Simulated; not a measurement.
**Band gap of cubic perovskite BaHfO₃ at several levels of theory**

No measured value is used here.

```json
[
 {"level (code)": "LDA+SOC", "value (eV)": "3.42 (indirect)", "cell (Å³/atom)": "14.51"},
 {"level (code)": "PBE+SOC", "value (eV)": "3.59 (indirect)", "cell (Å³/atom)": "14.51"},
 {"level (code)": "PBEsol+SOC", "value (eV)": "3.48 (indirect)", "cell (Å³/atom)": "14.51"},
 {"level (code)": "RPBE", "value (eV)": "3.75", "cell (Å³/atom)": "14.51"},
 {"level (code)": "rVV10", "value (eV)": "3.61", "cell (Å³/atom)": "15.00"},
 {"level (code)": "r²SCAN+SOC", "value (eV)": "4.11 (indirect)", "cell (Å³/atom)": "14.51"},
 {"level (code)": "r²SCAN-D4", "value (eV)": "4.21", "cell (Å³/atom)": "14.51"},
 {"level (code)": "r²SCAN+rVV10", "value (eV)": "4.19", "cell (Å³/atom)": "14.45"},
 {"level (code)": "B3LYP (VWN-RPA form)", "value (eV)": "5.56", "cell (Å³/atom)": "14.51"},
 {"level (code)": "PBE0", "value (eV)": "5.94", "cell (Å³/atom)": "14.51"},
 {"level (code)": "r²SCAN0", "value (eV)": "6.33", "cell (Å³/atom)": "14.51"},
 {"level (code)": "Hartree–Fock", "value (eV)": "13.73", "cell (Å³/atom)": "14.51"}
]
```

Computed values are for a static lattice. Levels without +SOC have no spin–orbit coupling; where heavier elements are present it shifts gaps, mostly down, and can invert bands.  rVV10, r²SCAN-D4, r²SCAN+rVV10: the gap is read on the k mesh or supercell of the run alone and can be too large. Values are at the measured cell; rVV10 at the level's own relaxed cell; r²SCAN-D4 at the level's own relaxed cell; r²SCAN+rVV10 at the level's own equilibrium cell. Cutoffs and k meshes differ between the levels. The program's density-functional and Hartree–Fock values are scalar-relativistic unless marked +SOC, with PAW data made under PBE.

The program is a code for electronic structure.
